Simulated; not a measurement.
Base system: BaS in the rock salt structure (space group Fm-3m, No. 225; a = 6.429 Å). Axes: x, y, z lie along the cube axes.

Computed with Kohn–Sham DFT with the PBE functional, run with PAW and 420 eV plane waves, scalar-relativistic without spin-orbit coupling.

For the base:

| Quantity | Result |
|---|---|
| Valence-band top at Γ | 0.00, 0.00, 0.00 eV |

Modification: biaxial strain −2.00 %, plane normal [001], relaxed out of plane (Cartesian); in-plane vectors clamped, the third vector and the atoms free.

Predict the new in-plane stress.

The mean in-plane stress (compression positive) is +2.3 GPa.

What happens to the out-of-plane strain?

The out-of-plane strain amounts to +0.81 %.

What happens to the valence-band top at Γ?

The valence-band top at Γ (three highest levels, from the VBM) changes from 0.00, 0.00, 0.00 eV to 0.00, 0.00, -0.09 eV.

The levels and masses belong to the bands next to the band gap. No phonon test of stability was made.
